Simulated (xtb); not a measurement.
xtb 6.7.1, GFN2-xTB: Cd(F)(hfac)(OH2)2, 22 atoms. The geometry is a generated start, not checked to be a minimum at this level.

```yaml
method: GFN2-xTB
"--acc": 1 (default)
"--etemp (K)": 300 (default)
detailed input (--input): "none: ANC optimiser, Lindh (1995) Hessian, microcycle=20, maxdispl=1.0, hlow=0.01 (default)"
basis_functions: 73
valence_electrons: 100
```

```xyz
22

Cd     1.6835     0.3418    -0.2694
F      2.3778    -0.2648    -1.9363
F     -0.6278    -2.7039     2.5809
C     -1.2206    -2.5132     1.3936
F     -2.5388    -2.5261     1.6073
F     -0.9318    -3.5799     0.6389
C     -0.6895    -1.2140     0.7361
C     -1.6320    -0.2579     0.3612
C     -1.2620     0.9423    -0.2466
C     -2.4398     1.8826    -0.6073
F     -2.0105     2.9770    -1.2372
F     -3.3360     1.2836    -1.4020
F     -3.0998     2.2849     0.4875
O     -0.1269     1.3699    -0.5276
O      0.5543    -1.1775     0.6240
H     -2.6785    -0.4533     0.5304
O      3.4544    -0.6857     0.5147
H      3.6959    -0.9146    -0.3998
H      3.1482    -1.5124     0.9150
O      2.6452     2.2162    -0.8743
H      1.9209     2.7150    -1.2783
H      3.1141     1.7897    -1.6108
```

Charge 0 and multiplicity 1 are set for this test and not shown to be the ground state.

The structure is relaxed from this start with --opt LEVEL for the levels crude, sloppy, loose, lax, normal, tight, vtight, extreme, once each. Up to the end of the extreme run atoms move by at most 1.9 Å along an axis.

Problem. Which level is enough to come within 1 meV of the tightest end point?

Solution. lax: 79 cycles against 103, ending 0.73 meV above.

```json
[
 {"level": "crude", "cycles": "1", "energy above the extreme run (meV)": "120", "gradient norm (eV/Å)": "0.18"},
 {"level": "sloppy", "cycles": "1", "energy above the extreme run (meV)": "120", "gradient norm (eV/Å)": "0.18"},
 {"level": "loose", "cycles": "1", "energy above the extreme run (meV)": "120", "gradient norm (eV/Å)": "0.18"},
 {"level": "lax", "cycles": "79", "energy above the extreme run (meV)": "0.73", "gradient norm (eV/Å)": "0.077"},
 {"level": "normal", "cycles": "83", "energy above the extreme run (meV)": "0.31", "gradient norm (eV/Å)": "0.041"},
 {"level": "tight", "cycles": "90", "energy above the extreme run (meV)": "0.030", "gradient norm (eV/Å)": "0.015"},
 {"level": "vtight", "cycles": "94", "energy above the extreme run (meV)": "under 0.01", "gradient norm (eV/Å)": "0.0027"},
 {"level": "extreme", "cycles": "103", "energy above the extreme run (meV)": "—", "gradient norm (eV/Å)": "0.0014"}
]
```
